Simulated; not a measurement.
A structure of Re-slab on hBN (a run towards one local minimum of the spacing) (layers strained to one cell) off equilibrium:

```yaml
crystal:
  lattice:
    - [7.52646, 0.00000, 0.00000]
    - [-3.76323, 6.51810, 0.00000]
    - [0.00000, 0.00000, 27.77500]
  atoms:
    - { symbol: B, position: [0.11111, 0.22222, 0.34203] }
    - { symbol: B, position: [0.11111, 0.55556, 0.34203] }
    - { symbol: B, position: [0.11111, 0.88889, 0.34203] }
    - { symbol: B, position: [0.44444, 0.22222, 0.34203] }
    - { symbol: B, position: [0.44444, 0.55556, 0.34203] }
    - { symbol: B, position: [0.44444, 0.88889, 0.34203] }
    - { symbol: B, position: [0.77778, 0.22222, 0.34203] }
    - { symbol: B, position: [0.77778, 0.55556, 0.34203] }
    - { symbol: B, position: [0.77778, 0.88889, 0.34203] }
    - { symbol: N, position: [0.22222, 0.11111, 0.34203] }
    - { symbol: N, position: [0.22222, 0.44444, 0.34203] }
    - { symbol: N, position: [0.22222, 0.77778, 0.34203] }
    - { symbol: N, position: [0.55556, 0.11111, 0.34203] }
    - { symbol: N, position: [0.55556, 0.44444, 0.34203] }
    - { symbol: N, position: [0.55556, 0.77778, 0.34203] }
    - { symbol: N, position: [0.88889, 0.11111, 0.34203] }
    - { symbol: N, position: [0.88889, 0.44444, 0.34203] }
    - { symbol: N, position: [0.88889, 0.77778, 0.34203] }
    - { symbol: Re, position: [0.80952, 0.76190, 0.41764] }
    - { symbol: Re, position: [0.95238, 0.19048, 0.41764] }
    - { symbol: Re, position: [0.09524, 0.61905, 0.41764] }
    - { symbol: Re, position: [0.23810, 0.04762, 0.41764] }
    - { symbol: Re, position: [0.38095, 0.47619, 0.41764] }
    - { symbol: Re, position: [0.52381, 0.90476, 0.41764] }
    - { symbol: Re, position: [0.66667, 0.33333, 0.41764] }
    - { symbol: Re, position: [0.76191, 0.95238, 0.49775] }
    - { symbol: Re, position: [0.90476, 0.38095, 0.49775] }
    - { symbol: Re, position: [0.04762, 0.80952, 0.49775] }
    - { symbol: Re, position: [0.19048, 0.23810, 0.49775] }
    - { symbol: Re, position: [0.33333, 0.66667, 0.49775] }
    - { symbol: Re, position: [0.47619, 0.09524, 0.49775] }
    - { symbol: Re, position: [0.61905, 0.52381, 0.49775] }
    - { symbol: Re, position: [0.80952, 0.76190, 0.57786] }
    - { symbol: Re, position: [0.95238, 0.19048, 0.57786] }
    - { symbol: Re, position: [0.09524, 0.61905, 0.57786] }
    - { symbol: Re, position: [0.23810, 0.04762, 0.57786] }
    - { symbol: Re, position: [0.38095, 0.47619, 0.57786] }
    - { symbol: Re, position: [0.52381, 0.90476, 0.57786] }
    - { symbol: Re, position: [0.66667, 0.33333, 0.57786] }
    - { symbol: Re, position: [0.76191, 0.95238, 0.65797] }
    - { symbol: Re, position: [0.90476, 0.38095, 0.65797] }
    - { symbol: Re, position: [0.04762, 0.80952, 0.65797] }
    - { symbol: Re, position: [0.19048, 0.23810, 0.65797] }
    - { symbol: Re, position: [0.33333, 0.66667, 0.65797] }
    - { symbol: Re, position: [0.47619, 0.09524, 0.65797] }
    - { symbol: Re, position: [0.61905, 0.52381, 0.65797] }
```

Computed with PBE+D3(BJ) (plane waves to 420 eV, PAW). Spin–orbit coupling is left out. Its k-point mesh 5×5×1, Fermi–Dirac width 0.05 eV. A dipole correction is on.

**Question.** What forces act on the atoms (eV/Å, in the order given)?

**Answer.** 
```csv
atom,Fx,Fy,Fz
B1,-0.055,0.090,1.091
B2,0.366,0.019,-0.645
B3,0.106,0.003,1.091
B4,-0.177,0.004,0.910
B5,-0.199,0.308,-0.645
B6,-0.167,-0.327,-0.645
B7,0.085,-0.155,0.910
B8,0.092,0.151,0.910
B9,-0.050,-0.093,1.091
N10,0.699,-0.741,-2.236
N11,1.062,0.126,-1.845
N12,-0.422,-0.983,-1.845
N13,0.676,0.183,-1.896
N14,-0.179,-0.677,-1.896
N15,-0.640,0.857,-1.845
N16,0.292,0.975,-2.236
N17,-0.497,0.494,-1.896
N18,-0.991,-0.235,-2.236
Re19,1.317,0.072,3.887
Re20,-0.597,-1.177,3.887
Re21,0.328,0.721,3.912
Re22,-0.721,1.105,3.887
Re23,-0.789,-0.076,3.912
Re24,0.460,-0.645,3.912
Re25,0.000,0.000,2.362
Re26,0.014,0.000,-1.607
Re27,-0.103,-0.091,-1.337
Re28,-0.007,0.012,-1.607
Re29,-0.007,-0.012,-1.607
Re30,0.000,0.000,-1.816
Re31,-0.027,0.135,-1.337
Re32,0.130,-0.044,-1.337
Re33,-0.035,0.043,1.509
Re34,0.055,0.009,1.509
Re35,0.028,0.005,1.562
Re36,-0.019,-0.052,1.509
Re37,-0.018,0.022,1.562
Re38,-0.010,-0.027,1.562
Re39,0.000,0.000,1.496
Re40,-0.016,-0.013,-1.706
Re41,-0.021,0.018,-1.697
Re42,0.019,-0.008,-1.706
Re43,-0.003,0.021,-1.706
Re44,0.000,0.000,-1.754
Re45,0.026,0.009,-1.697
Re46,-0.005,-0.027,-1.697
```
